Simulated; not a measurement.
Starting geometry of a relaxation of a model of amorphous Si$_{34}$N$_{36}$, as a machine-learned potential (CHGNet) left it. It is a model cell: composition and starting density were chosen by hand, and all elements were melted together. Formal charges leave 28 electrons over.

```
N18Si17
1.0
    9.31062     0.00000     0.00000
    0.00000     9.31062     0.00000
    0.00000     0.00000     9.31062
Si N
34 36
Direct
  0.30954   0.72305   0.30056
  0.06111   0.92442   0.01094
  0.37021   0.51562   0.99349
  0.50024   0.32224   0.85034
  0.05434   0.86603   0.37997
  0.93058   0.66773   0.44062
  0.88569   0.28644   0.32147
  0.97152   0.72700   0.75350
  0.87372   0.14333   0.79936
  0.39732   0.85100   0.09951
  0.35843   0.23962   0.45357
  0.74762   0.68067   0.08841
  0.51122   0.73274   0.63960
  0.73053   0.54238   0.77966
  0.76629   0.85346   0.83517
  0.61845   0.95042   0.17359
  0.82871   0.12501   0.06724
  0.97061   0.69198   0.19239
  0.50841   0.57328   0.33978
  0.13243   0.22189   0.13463
  0.02680   0.41668   0.65117
  0.29597   0.94568   0.58141
  0.33714   0.03023   0.92200
  0.26569   0.49220   0.67731
  0.70740   0.73934   0.38943
  0.06566   0.15948   0.53679
  0.54586   0.06491   0.68132
  0.61037   0.32046   0.17911
  0.26909   0.76140   0.83194
  0.14653   0.54501   0.09314
  0.19228   0.41544   0.36880
  0.78734   0.03361   0.48209
  0.63046   0.31944   0.52193
  0.87215   0.40381   0.02949
  0.74051   0.03067   0.69593
  0.33441   0.66662   0.68216
  0.90810   0.00685   0.93003
  0.06373   0.38686   0.05127
  0.25957   0.26773   0.27102
  0.34290   0.41422   0.82758
  0.47811   0.13596   0.84272
  0.54342   0.38211   0.35246
  0.77472   0.21890   0.45466
  0.99668   0.22615   0.69558
  0.24147   0.11755   0.53300
  0.97220   0.01338   0.47031
  0.78866   0.38575   0.19830
  0.51043   0.18561   0.54543
  0.09271   0.75735   0.90533
  0.65440   0.13080   0.14412
  0.96294   0.16144   0.19878
  0.68863   0.92619   0.36305
  0.18177   0.08846   0.00963
  0.02773   0.34286   0.44344
  0.63756   0.65427   0.23279
  0.57544   0.65173   0.49140
  0.51120   0.38426   0.03177
  0.77135   0.54500   0.96306
  0.30727   0.40988   0.51441
  0.70116   0.84882   0.02105
  0.48041   0.91294   0.60623
  0.63027   0.39531   0.70549
  0.39790   0.70301   0.96581
  0.03728   0.87151   0.18707
  0.23383   0.84334   0.43402
  0.81480   0.25660   0.93173
  0.65236   0.71543   0.76126
  0.90619   0.53483   0.71721
  0.25964   0.93889   0.77291
  0.20391   0.56834   0.27432
```

The numbers are results of PBE, scalar-relativistic without spin-orbit coupling (plane waves to 420 eV, PAW), not measurements. Sampling: the zone centre alone; Fermi-Dirac width 0.02 eV; no spin polarisation. The cell may change its volume and shape.

Cut-offs for bonds: Si-Si 2.60 Å, Si-N 2.12 Å, N-N 1.70 Å. Two cations that share two anions don't count as bonded, nor two that share one unless they lie closer than Si-Si 2.38 Å.

### Question
What does the relaxation do?

### Answer
The energy falls by 65 meV/atom in 25 steps, and the largest force component goes from 1.50 to 0.024 eV/Å. Self-consistency was reached. The volume changes by +1.6 %, to 820.3 Å³ (the energy change holds a step of up to some meV/atom where a fresh plane-wave basis is taken at the new cell). Stress components of up to 0.0 GPa stay. Mean coordination at one set of cut-offs (Si counts bonded Si neighbours as well as N): Si 3.94 to 3.94, N 3.06 to 3.06. A later run seeded with moments lost them.

### Question
Which 6 atoms move most, and how (Å, apart from the cell's own change and a common shift)?

### Answer

| atom | dx | dy | dz |
|---|---|---|---|
| Si18 | 0.01 | 0.20 | -1.01 |
| Si15 | 0.24 | -0.35 | 0.49 |
| N49 | 0.10 | 0.22 | -0.40 |
| N35 | 0.01 | 0.30 | -0.26 |
| Si6 | 0.26 | 0.10 | 0.20 |
| N38 | -0.16 | -0.12 | 0.24 |
